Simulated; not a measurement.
Start of a relaxation of zinc-blende BAs (1 1 1) on wurtzite GaN (0 0 1) (film strained to the substrate, started from cuts of the bulks and a machine-learned relaxation), prepared with a machine-learned potential:

```
CELL_PARAMETERS angstrom
      3.21848     0.00000    -0.00155
      1.60924     2.78728     0.03480
      1.86389     0.82487    28.23844
ATOMIC_POSITIONS crystal
  Ga 0.56890 0.77932 0.04574
  Ga 0.22449 0.37323 0.13927
  N  0.56534 0.71961 0.11399
  N  0.24451 0.45224 0.02458
  Ga 0.53201 0.65885 0.23180
  Ga 0.16303 0.29108 0.32379
  N  0.50504 0.63302 0.30116
  N  0.20683 0.33596 0.20826
  Ga 0.45258 0.60095 0.41568
  Ga 0.06977 0.24681 0.50960
  N  0.41441 0.58710 0.48536
  N  0.12843 0.27527 0.39348
  As 0.29706 0.82045 0.59866
  As 0.56787 0.14564 0.70058
  As 0.86609 0.42722 0.80494
  As 0.17528 0.69187 0.91035
  B  0.24474 0.82707 0.66988
  B  0.54235 0.10911 0.77484
  B  0.85155 0.37320 0.88011
  B  0.12702 0.72416 0.98215
```

These are PBE (plane waves to 420 eV, PAW) values and carry that method's errors. Scalar-relativistic, without spin–orbit coupling; the runs are not spin-polarised. Its k-point mesh 8×8×1, Fermi–Dirac width 0.05 eV.

Held fixed: cell quantities a, b, gamma; free forces relaxed under 0.04 eV/Å.

Task: What does it relax into, and how much energy is released?

Result: The energy falls by 1.469 eV, and the end has space group P1.

```
CELL_PARAMETERS angstrom
      3.21847    -0.00016     0.00497
      1.60920     2.78557     0.10435
      1.92098     1.49665    28.18496
ATOMIC_POSITIONS crystal
  Ga 0.52131 0.86536 0.04696
  Ga 0.17437 0.44584 0.14114
  N  0.51140 0.80113 0.11704
  N  0.19201 0.55634 0.02024
  Ga 0.49377 0.69370 0.23454
  Ga 0.14636 0.27480 0.32789
  N  0.48330 0.62940 0.30456
  N  0.16406 0.38176 0.21102
  Ga 0.46568 0.52230 0.42126
  Ga 0.11051 0.10664 0.51527
  N  0.45076 0.45973 0.49153
  N  0.13583 0.21015 0.39806
  As 0.34978 0.89082 0.59998
  As 0.56806 0.18653 0.69885
  As 0.89142 0.42557 0.79897
  As 0.20917 0.66710 0.89976
  B  0.23733 0.87817 0.67230
  B  0.56223 0.11616 0.77260
  B  0.88008 0.35832 0.87272
  B  0.19987 0.60231 0.96954
```
